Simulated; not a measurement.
Al-slab (1×1) on Ru-slab (1×1), started at parallel, no shift (facing atoms over hollows or bridges; layers strained to one cell); the local minimum reached from a spacing of 2.2 Å, and another start can end elsewhere

Levels used, each named beside its values: PBE+D3(BJ) (plane waves to 420 eV, PAW); r2SCAN (plane waves to 500 eV, PAW). Geometries and values that name no level are of the first. No spin–orbit coupling; the runs are not spin-polarised. Its k-point mesh 18×18×1, Fermi–Dirac width 0.05 eV. A dipole correction is on.

| Property | Result |
|---|---|
| gap between facing atomic planes | 2.10 Å |
| step of the vacuum level across the stack (top less bottom) | -0.99 eV |
| in-plane strain of Al-slab against the same thin slab relaxed alone | -3.3 % |
| interaction energy of the frozen layers | -337.0 meV/Å² |
| interaction energy without the D3 term at this geometry | -252.2 meV/Å² |
| interaction energy at r2SCAN, without a dispersion term, at this geometry | -282.2 meV/Å² |
| work functions of the lower and upper faces | 5.01 and 4.02 eV |

```
CELL_PARAMETERS angstrom
      2.66752     0.00000     0.00000
     -1.33376     2.31014     0.00000
      0.00000     0.00000    33.61800
ATOMIC_POSITIONS crystal
  Ru 0.33333 0.66667 0.26905
  Ru 0.66667 0.33333 0.33126
  Ru 0.33333 0.66667 0.39440
  Ru 0.66667 0.33333 0.45846
  Al 0.00000 0.00000 0.52106
  Al 0.33333 0.66667 0.59191
  Al 0.66667 0.33333 0.66388
  Al 0.00000 0.00000 0.73678
```
